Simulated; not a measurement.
The parent structure is CsSnI$_{3}$ in the cubic perovskite structure (space group Pm-3m, No. 221; a = 6.271 Å). Axes: x, y, z lie along the cube axes.

Computed with PBE (PAW; 420 eV plane waves; no spin-orbit coupling).

Before the change:

- Band gap: 0.45 eV
- Volume per atom: 49.33 Å³

The change: tensile biaxial strain of 3.00 % in the plane normal to [001], as in epitaxy on a mismatched substrate; the out-of-plane cell vector and the atoms relax.

### Question
Estimate the effect on the band gap.

### Answer
The band gap goes up by 0.14 eV, from 0.45 eV to 0.59 eV.

### Question
What happens to the energy relative to the base?

### Answer
The energy goes up by 8.3 meV/atom.

### Question
Estimate the effect on the volume per atom.

### Answer
The volume per atom grows by 2.73 Å³ to 52.06 Å³.

Spin-orbit coupling, missing from the scalar runs, can matter with I. Stability against distortions was not tested. Many cubic perovskites are stable only at high temperature; tilts and polar distortions were not tested.
